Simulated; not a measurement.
Here is the system:

```yaml
crystal:
  lattice:
    - [1.37609, -2.49610, 0.00000]
    - [1.37609, 2.49610, 0.00000]
    - [0.00000, 0.00000, 3.05661]
  atoms:
    - { symbol: B, position: [0.34281, 0.65719, 0.58824] }
    - { symbol: B, position: [0.65719, 0.34281, 0.41176] }
    - { symbol: B, position: [0.84281, 0.15719, 0.91176] }
    - { symbol: B, position: [0.15719, 0.84281, 0.08824] }
```

No spin polarisation.

Calculations: unnamed code, PBEsol, PAW, cutoff 420 eV, no SOC. Settings: 13×13×10 k-points, 0.05 eV Fermi–Dirac smearing.

Estimate the band gap.

Zero.

What is the computed pressure?

68.1 GPa.

Relaxations keep the symmetry of their start, so a distortion to a lower symmetry or another phase is not found. This is the α-Ga-type structure (Cmce), predicted for boron at high pressure; at ambient pressure boron forms phases built of B₁₂ icosahedra.
